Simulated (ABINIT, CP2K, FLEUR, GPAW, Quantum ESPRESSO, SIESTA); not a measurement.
**Code comparison for SrF2 (Fm-3m, 3 atoms in the cell)**

Self-consistent single point.

```xyz
3
Lattice="-2.8474 0.0000 2.8474 0.0000 2.8474 2.8474 -2.8474 2.8474 0.0000" Properties=species:S:1:pos:R:3 pbc="T T T"
Sr     0.0000     0.0000     0.0000
F     -4.2711     4.2711     4.2711
F     -1.4237     1.4237     1.4237
```

Shared settings, as Quantum ESPRESSO writes them: occupations = fixed; K_POINTS = automatic 8 8 8 0 0 0. Potentials and cutoffs stand in the table.

```csv
code,model,pressure (GPa),gap on the mesh (eV),cutoff
Quantum ESPRESSO,"PBEsol, PSlibrary ultrasoft (PBE, semicore) pseudopotentials",2.45,7.036,55 Ry
CP2K,"PBEsol, GPW, DZVP-MOLOPT-SR-GTH basis, GTH-PBE potentials (GTH_POTENTIALS)",4.42,7.033,grid 550 Ry
ABINIT,"PBEsol, PAW (JTH v2.0 PBE PAW, files made for PBE)",2.19,7.076,653 eV
FLEUR,"PBEsol, all-electron FLAPW (FLEUR), scalar-relativistic valence",–,7.233,Kmax 3.9 1/bohr
GPAW,"PBEsol, GPAW PAW datasets PBEsol (made by gpaw-setup)",–,7.065,950 eV
SIESTA,"GGA PBEsol, numerical atomic orbitals DZP, PseudoDojo PBEsol standard norm-conserving potentials (rewritten from UPF to PSML)",3.14,6.544,grid 300 Ry
```

A dash marks a value that a program does not give, or that is left out as unsure.

Gaps are read on the mesh.

The spread over the programs that give each value: pressure within 2.23 GPa; gap on the mesh within 0.689 eV.

CP2K and SIESTA use small atom-centred bases, whose incompleteness enters pressures, forces and empty levels differently from a plane-wave cutoff. FLEUR treats all electrons, but the usual bases taken here (sphere radii, linearisation, local orbitals, empty states) were not tested for convergence, so the values are no reference for the others. The pressure of GPAW is left out: its cutoff lies under the one at which its stress was checked. In the pressure, CP2K (by 2.11) lies more than 1 GPa from the median of the plane-wave programs. In the gap, FLEUR (by 0.168) and SIESTA (by 0.521) lie more than 0.12 eV from the median of the plane-wave programs.

The starting cell comes from a database of computed structures (which also holds hypothetical and non-ambient phases and stackings), without a prior relaxation at this level. Its lattice was rescaled by a random factor within 2.5 % of one.

Left out of this page: Elk (unsound by tests on forces, stress, charge or solver warnings).
